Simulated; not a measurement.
Structures of equal composition on the (110) surface of germanium: Si on all surface atoms, Cl on every dangling bond; Si on all atoms bonded under the surface atoms, Cl on every dangling bond. The slabs share one bottom face, and each structure is named by its start. These are constructed structures in small cells; real faces may alloy, dewet or reconstruct in larger ones, and not all known structures of the face are among them. Slabs of about 16 Å with all that they carry, Fermi-Dirac smearing of 0.025 eV. Bottom of the slabs: built like the top, H on every dangling bond, free. Relaxed from the named starts with such symmetry as they have, on meshes of like density; energies extrapolated to zero smearing; no spin-orbit coupling, no U. Spin-polarised runs, if any, are marked in brackets, and their order is one that fits the cell; the others ran without spin. Where a second, spin-polarised start was run, the lower counts.

These are PBE (plane waves to 420 eV, PAW) values and carry that method's errors.

Question: Order them by energy per 1x1 cell (lowest first) at the level PBE.

Answer: Si on all surface atoms, Cl on every dangling bond (0.000 eV), Si on all atoms bonded under the surface atoms, Cl on every dangling bond (0.736 eV)
